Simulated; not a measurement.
**What one layer a cell, next layer not shifted, start Pmn2_1 does to SnS**

Consider SnS in the GeS type structure (space group Pnma, No. 62; a = 10.912 Å, b = 3.954 Å, c = 4.111 Å).

Now apply this change: the layers are restacked (one layer a cell, next layer not shifted, start Pmn2_1; a/√3 is a third of the long diagonal of a hexagonal layer's cell, and shifts in brackets are in units of the in-plane vectors) and relaxed.

All numbers come from an electronic-structure code, PBEsol-D3(BJ), PAW, cutoff 420 eV, no spin-orbit coupling, earlier PAW set. Settings: 10×10×10 k-points, 0.05 eV Fermi–Dirac smearing, for the changed cell.

| quantity | base | changed | shift |
|---|---|---|---|
| volume per atom | 22.17 Å³ | 22.86 Å³ | +0.69 Å³ |
| density | 5.65 g/cm³ | 5.48 g/cm³ | -0.17 g/cm³ |
| space group | Pnma (No. 62) | Fm-3m (No. 225) | – |
| shortest interatomic distance | 2.611 Å | 2.838 Å | +0.227 Å |
| energy relative to the base (σ→0) | 0 meV/atom | +50 meV/atom | +50 meV/atom |

Final structure (rock salt: the relaxation did not keep the separate layers):

```
SnS
1.0
    0.00000     2.83820     2.83820
    2.83820     0.00000     2.83820
    2.83820     2.83820     0.00000
Sn S
1 1
Direct
  0.00000   0.00000   0.00000
  0.50000   0.50000   0.50000
```

Cost of the whole job for the changed cell (relaxation, final SCF and bands): around 80 core-seconds (rough).

No phonon test of stability was made.
